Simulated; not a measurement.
A computed series for Cs2AgBiBr6: response to strain

Take Cs2AgBiBr6 (space group Fm-3m, No. 225; a = 11.187 Å) as the base. Axes: x, y, z lie along the cube axes.

Strains are applied to the cell and any free atomic positions relax; under biaxial strain the out-of-plane vector relaxes too.

Calculations: PBEsol (PAW, no SOC).

| biaxial strain, plane normal [001], relaxed out of plane (%) | out-of-plane strain (%) |
|---|---|
| -3 | 2.41 |
| -2.25 | ? |
| -1.5 | 1.16 |
| -0.75 | 0.57 |
| 0 | 0.00 |

### Question
Fit ε⊥ = −νε + γε² (strains in %) to the rows shown and predict the withheld row.

### Answer
Least squares on the printed values gives ν = 0.74 (the biaxial Poisson response) and γ = 0.020 (largest residual 0.00 %); this predicts 1.77 %, and the run gives 1.78 %, in agreement.

Stability against distortions was not tested.
